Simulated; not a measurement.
We consider SrSnO₃ (Pm-3m, No. 221, 5 atoms in the cell; start mp-546973; a measured phase of this formula has another space group), described by HSE06 (plane waves, PAW).

Numerical settings: plane-wave cutoff 500 eV, 6×6×6 k mesh, gaussian smearing 0.02 eV, scalar-relativistic PAW data made under PBE.

Cell (relaxed with r²SCAN):

```cif
data_O3SnSr
_chemical_formula_sum 'Sr1 Sn1 O3'
_space_group_name_H-M_alt 'P 1'
_space_group_IT_number 1
_cell_length_a 4.05992
_cell_length_b 4.05992
_cell_length_c 4.05992
_cell_angle_alpha 90.000
_cell_angle_beta 90.000
_cell_angle_gamma 90.000
loop_
_space_group_symop_operation_xyz
  'x, y, z'
loop_
_atom_site_label
_atom_site_type_symbol
_atom_site_fract_x
_atom_site_fract_y
_atom_site_fract_z
_atom_site_occupancy
Sr1 Sr 0.50000 0.50000 0.50000 1
Sn1 Sn 0.00000 0.00000 0.00000 1
O1 O 0.50000 0.00000 0.00000 1
O2 O 0.00000 0.50000 0.00000 1
O3 O 0.00000 0.00000 0.50000 1
```

**Question.** Give the computed band gap.

**Answer.** 
- band gap: 3.15 eV (on the SCF k mesh)

Note: cell and atoms aren't relaxed at this level (pressure -0.7 GPa).

Spin–orbit coupling is not included.

Static lattice: no zero-point or thermal effects.

Computing time: roughly 3 core-minutes.

A start named mp-… is a Materials Project structure, which need not be a measured phase.
